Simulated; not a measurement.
**A computed series for Sn: response to strain**

Base system: Sn in the diamond structure (space group Fd-3m, No. 227; a = 6.566 Å). Axes: x, y, z lie along the cube axes.

Strains are applied to the cell and any free atomic positions relax.

Level of theory: r2SCAN, no spin-orbit coupling.

Candidates:
(a) tensor shear ε_xy = +2.00 %
(b) tensor shear ε_xy = +0.29 %
(c) tensor shear ε_xy = +1.71 %

Notes on the quantities. energy relative to the base: free energy F.

**Question.** Order them by energy relative to the base, highest first.

**Answer.** (a) tensor shear ε_xy = +2.00 % (+5.4 meV/atom), (c) tensor shear ε_xy = +1.71 % (+3.9 meV/atom), (b) tensor shear ε_xy = +0.29 % (+0.1 meV/atom)

Stability against distortions was not tested.
